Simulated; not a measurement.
## Re (P6_3/mmc): resistivity and electron-phonon coupling

Here is the system:

```yaml
crystal:
  lattice:
    - [2.74906, 0.00000, 0.00000]
    - [-1.37453, 2.38075, 0.00000]
    - [0.00000, 0.00000, 4.44852]
  atoms:
    - { symbol: Re, position: [0.33333, 0.66667, 0.25000] }
    - { symbol: Re, position: [0.66667, 0.33333, 0.75000] }
```

Method: PBEsol, DFPT electron-phonon coupling, linearised Boltzmann equation (plane waves, PAW, scalar-relativistic). How the cell was made: relaxed with this functional, without spin-orbit coupling.

```json
{
  "resistivity at 300 K": "14.2 (x), 14.2 (y), 10.0 (z) μΩ·cm",
  "resistivity at 77 K": "2.0 (x), 2.0 (y), 1.47 (z) μΩ·cm",
  "electron mean free path at 300 K (weighted by the current that each state carries)": "5.6 nm",
  "resistivity times mean free path for one path shared by all states (from the Fermi surface's area)": "6.9 (x), 6.9 (y), 4.6 (z) ×10⁻¹⁶ Ω·m²",
  "electron-phonon coupling λ": "0.67",
  "transport coupling λ_tr": "0.61 (x), 0.61 (y), 0.69 (z)",
  "logarithmic_mean_phonon_energy": "15.4 meV",
  "density of states at the Fermi level": "0.72 states/(eV·spin·cell)",
  "drude_plasma_energy": "7.1 (x), 7.1 (y), 8.8 (z) eV"
}
```

A metal at this level (no band gap). Only scattering by harmonic phonons is included (no impurities, grain boundaries, electron-electron scattering or thermal expansion). Spin-orbit coupling is left out, which matters with elements this heavy. The self-energy correction of the phonons between q points moved λ by 2 %. The squared frequency of the phonon mode least converged on the k mesh is uncertain by 16 %. Halving the electron mesh (24x24x16) moves the resistivity by up to 9 % at 300 K, the mean free path by up to 9 %, the coupling by up to 5 %. Smearing 0.20 eV; phonons on a 6x6x3 q mesh, which this run doesn't test and which matters most at low temperature.
